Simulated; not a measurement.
A calculation on Ge (P6₃/mmc, No. 194, 8 atoms in the cell; start mp-1091415; another form than the element's usual one) returned lattice constant a 4.065 Å, lattice parameter c 13.339 Å, cohesive energy 3.72 eV/atom.

Which level of theory produced these numbers?
A) r²SCAN
B) PBE
C) PBEsol
D) LDA

B, PBE

The others give: r²SCAN 4.004 Å, 13.153 Å, 3.87 eV/atom; LDA 3.966 Å, 13.023 Å, 4.58 eV/atom; PBEsol 4.004 Å, 13.146 Å, 4.15 eV/atom.

Unless a cell is named, each level is at its own relaxed cell (LDA 22.17, PBE 23.86, PBEsol 22.81, r²SCAN 22.82 Å³/atom).

Caveats: the relaxation could not lower the start's symmetry, so the cell can be a saddle point above a distorted one (r²SCAN, LDA, PBEsol, PBE). The program's density-functional and Hartree–Fock values are scalar-relativistic unless marked +SOC, with PAW data made under PBE.

A start named mp-… is a Materials Project structure, which need not be a measured phase.
